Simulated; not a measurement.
**PBE against PBEsol: AlB2, pressure 7.5 GPa**

Consider AlB$_{2}$ (space group P6/mmm, No. 191; a = 3.008 Å, c = 3.290 Å).

(Cell as relaxed with PBE.)

Levels (PAW): PBE (420 eV, spin-orbit coupling left out); PBEsol (420 eV, no SOC).

Each level relaxes its own structure.

```tsv
base	PBE	PBEsol
volume per atom	8.59 Å³	8.47 Å³
lattice parameter a	300.8 pm	299.8 pm
band gap	zero	zero
```

The change: a hydrostatic pressure of 7.5 GPa.

```tsv
quantity	PBE	PBEsol
c/a ratio	1.085	1.081
volume per atom	8.26 Å³	8.15 Å³
```

PBE's c/a ratio lies 0.004 above PBEsol's; PBE's volume per atom lies 0.11 Å³ above PBEsol's (1.3 %). Neither level is exact; PBEsol is the comparison here, not a measurement.

Load acts through the strain it causes; cell and atoms are relaxed under it. Stability against distortions was not tested. No other phases were tried under pressure. All final runs are without spin polarisation. An odd electron count without spin: AlB2.
